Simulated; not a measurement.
One structure in several materials: (11-20) film, 6 layers, bare, biaxial strain -3.0 %

Level of theory: PBE (plane waves to 420 eV, PAW).

Model cells with vacuum, each cut from its own PBE crystal and relaxed in the symmetry of the start; in-plane lattice held, smallest surface cell. Spin was allowed only where a name says so.

Spin-orbit coupling is left out.

```tsv
material	gap (eV)
BN (wurtzite, the less common polytype)	4.08
AlN (wurtzite)	2.96
SiC (wurtzite, 2H)	…
GaN (wurtzite)	…
```

Fill in the missing entries.


- SiC (wurtzite, 2H), gap (eV): 1.62
- GaN (wurtzite), gap (eV): 1.66
